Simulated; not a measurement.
Start of a relaxation of hexagonal WC (0 0 1) on wurtzite ZnO (1 1 0) (film strained to the substrate, started from cuts of the bulks and a machine-learned relaxation; slabs Zn16O16 and W12C16, which can lie off the formulas), prepared with a machine-learned potential:

```
CELL_PARAMETERS angstrom
      5.68024     0.00000     0.00757
      0.00000     5.29379     0.01257
      0.50569     2.26310    23.80700
ATOMIC_POSITIONS crystal
  Zn 0.97310 0.55408 0.03326
  Zn 0.56744 0.97568 0.02410
  O  0.84389 0.84148 0.06291
  O  0.57580 0.42856 0.02018
  Zn 0.41278 0.50509 0.10943
  Zn 0.06492 0.98930 0.10852
  O  0.39512 0.87617 0.10212
  O  0.09216 0.36456 0.10457
  Zn 0.91325 0.45594 0.17476
  Zn 0.57584 0.94974 0.17123
  O  0.90511 0.82817 0.17990
  O  0.57943 0.33142 0.17196
  Zn 0.40675 0.41564 0.24428
  Zn 0.07238 0.91590 0.24716
  O  0.40593 0.79655 0.24120
  O  0.07229 0.29716 0.24339
  Zn 0.89849 0.38102 0.31422
  Zn 0.56473 0.88137 0.31190
  O  0.89791 0.76032 0.31439
  O  0.56325 0.26166 0.31248
  Zn 0.38821 0.34799 0.38413
  Zn 0.05792 0.84643 0.38532
  O  0.39038 0.72826 0.37907
  O  0.05361 0.22774 0.38264
  Zn 0.87772 0.31395 0.45430
  Zn 0.54862 0.81338 0.45131
  O  0.88077 0.69388 0.45268
  O  0.54351 0.19095 0.45258
  Zn 0.35536 0.28116 0.52390
  Zn 0.05514 0.78552 0.52361
  O  0.35821 0.64293 0.50866
  O  0.03149 0.14931 0.51793
  W  0.61349 0.96173 0.66028
  W  0.11411 0.95722 0.65947
  W  0.36030 0.45841 0.65874
  W  0.86091 0.45667 0.66158
  C  0.61740 0.65790 0.61401
  C  0.10655 0.65690 0.61054
  C  0.37324 0.15709 0.60927
  C  0.87167 0.15761 0.61297
  W  0.59883 0.90398 0.78322
  W  0.09898 0.90309 0.78362
  W  0.34843 0.40309 0.78292
  W  0.84933 0.40290 0.78363
  C  0.60299 0.59475 0.72535
  C  0.10614 0.59743 0.72467
  C  0.35592 0.09732 0.72433
  C  0.85768 0.09432 0.72499
  W  0.58467 0.83847 0.90494
  W  0.08810 0.84860 0.90780
  W  0.33574 0.34365 0.90620
  W  0.83595 0.34977 0.90464
  C  0.59010 0.54058 0.84414
  C  0.09297 0.54064 0.84277
  C  0.34205 0.04310 0.84256
  C  0.84278 0.04112 0.84207
  C  0.57597 0.48985 0.96662
  C  0.08257 0.49588 0.95697
  C  0.34278 0.99681 0.95776
  C  0.82413 0.00553 0.95245
```

The numbers are results of PBE (plane waves to 420 eV, PAW), not measurements. Scalar-relativistic, without spin–orbit coupling; the runs are not spin-polarised. Its k-point mesh 5×5×1, Fermi–Dirac width 0.05 eV.

Held fixed: cell quantities a, b, gamma; free forces relaxed under 0.04 eV/Å.

Q: What does it relax into, and how much energy is released?

A: The energy falls by 3.993 eV, and the end has space group P1.

```
CELL_PARAMETERS angstrom
      5.67905    -0.00064     0.11683
     -0.00040     5.29358     0.04940
      0.96459     2.43103    22.79422
ATOMIC_POSITIONS crystal
  Zn 0.95480 0.54108 0.02932
  Zn 0.50953 0.04079 0.02912
  O  0.86264 0.92279 0.02689
  O  0.60242 0.42293 0.02670
  Zn 0.39052 0.51749 0.09877
  Zn 0.03822 0.01746 0.09889
  O  0.36718 0.88878 0.10407
  O  0.05889 0.38859 0.10423
  Zn 0.86388 0.47937 0.17464
  Zn 0.52626 0.97934 0.17458
  O  0.85890 0.85884 0.17097
  O  0.53316 0.35885 0.17092
  Zn 0.34634 0.44142 0.24395
  Zn 0.00892 0.94145 0.24397
  O  0.34173 0.81939 0.24571
  O  0.01263 0.31939 0.24574
  Zn 0.82760 0.40445 0.31794
  Zn 0.49016 0.90441 0.31795
  O  0.82388 0.78416 0.31616
  O  0.49479 0.28415 0.31618
  Zn 0.31027 0.37293 0.38733
  Zn 0.97259 0.87301 0.38727
  O  0.30332 0.74878 0.39098
  O  0.97763 0.24881 0.39093
  Zn 0.79840 0.33540 0.46303
  Zn 0.44588 0.83534 0.46314
  O  0.77750 0.71182 0.45767
  O  0.46941 0.21189 0.45782
  Zn 0.32717 0.28922 0.53278
  Zn 0.88154 0.78969 0.53258
  O  0.23393 0.66863 0.53518
  O  0.97405 0.16869 0.53500
  W  0.69629 0.94201 0.65493
  W  0.19985 0.93937 0.65442
  W  0.45334 0.44214 0.65493
  W  0.95016 0.43827 0.65477
  C  0.71448 0.63522 0.60431
  C  0.21928 0.65008 0.59841
  C  0.46127 0.13582 0.60430
  C  0.95783 0.14991 0.59827
  W  0.66930 0.87053 0.78123
  W  0.16725 0.87082 0.78064
  W  0.41825 0.36982 0.78093
  W  0.91823 0.37155 0.78094
  C  0.68266 0.56982 0.72044
  C  0.18524 0.57391 0.71890
  C  0.43489 0.06891 0.72055
  C  0.93213 0.07452 0.71900
  W  0.63663 0.81301 0.90746
  W  0.14023 0.81614 0.90694
  W  0.38319 0.31632 0.90692
  W  0.88636 0.31217 0.90712
  C  0.65131 0.51199 0.84297
  C  0.15386 0.50940 0.84143
  C  0.40164 0.00864 0.84133
  C  0.90437 0.01271 0.84286
  C  0.61707 0.46770 0.96347
  C  0.12199 0.45881 0.95755
  C  0.37519 0.95945 0.95757
  C  0.87885 0.96735 0.96362
```
